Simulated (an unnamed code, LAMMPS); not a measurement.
## Ge well of 20 atomic layers along [001] in random Si0.2Ge0.8, interfaces sharp

Cell 17.11 × 17.11 × 63.26 Å, Si83Ge709, 792 atoms. Prepared with Tersoff's 1989 multicomponent potential (SiCGe.tersoff) (LAMMPS): minimisation. 

That structure was relaxed on with the unnamed code with PBE, support functions at accuracy medium on the grid of 370 eV. Basis: localised support functions (accuracy medium) on a full density matrix. k-points: zone centre alone; occupations: Fermi-Dirac, 0.010 eV; spin polarisation not allowed. Spin-orbit coupling is left out.

**Question.** What does DFT change in the classical structure?

**Answer.** The energy falls by 0.3 meV an atom over 2 steps; atoms move by 0.023 Å root mean square, 0.05 Å at most. The cell was held fixed, and forces of about 0.02 eV/Å remain on some atoms, so these are the first shifts towards the DFT minimum, not the full ones.
| quantity | classical minimum | after DFT steps |
|---|---|---|
| 4-fold atoms (%) | 100.0 | 100.0 |
| spread of bond angles (°) | 0.7 | 0.9 |
